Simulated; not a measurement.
Base system: AlN in the wurtzite structure (space group P6_3mc, No. 186; a = 3.1138 Å, c = 4.9836 Å). Axes: x lies along a and z along c of the hexagonal cell.

Now apply this change: biaxial strain −2.49 %, plane normal [001], relaxed out of plane (Cartesian); in-plane vectors clamped, the third vector and the atoms free.

Levels (PAW): PBEsol (420 eV, spin-orbit coupling left out); r2SCAN (500 eV, no SOC).

The geometry is relaxed with PBEsol.

| Item | Result |
|---|---|
| PBEsol electron mass | 0.28 mₑ out of plane, 0.32 mₑ in plane (at Γ) |
| PBEsol pressure | 8.26 GPa |
| PBEsol lowest conduction level above the VBM at special points | Γ 4.46 eV; K 4.78 eV; L 5.25 eV; M 5.55 eV |

What does r2SCAN give at this geometry for the electron mass, pressure and lowest conduction level above the VBM at special points?

The electron mass goes from 0.28 mₑ out of plane, 0.32 mₑ in plane (at Γ) to 0.28 mₑ out of plane, 0.33 mₑ in plane (at Γ); the pressure falls by 0.942 GPa, from 8.26 GPa to 7.31 GPa; the lowest conduction level above the VBM at special points goes from Γ 4.46 eV; K 4.78 eV; L 5.25 eV; M 5.55 eV to Γ 5.21 eV; K 5.59 eV; L 6.06 eV; M 6.32 eV.

Single points use the geometry relaxed with PBEsol. Their cutoffs differ, which shifts pressures a little. The levels and masses belong to the bands next to the band gap. Masses are band curvatures over ±0.01 Å⁻¹ around the edge. No phonon test of stability was made.
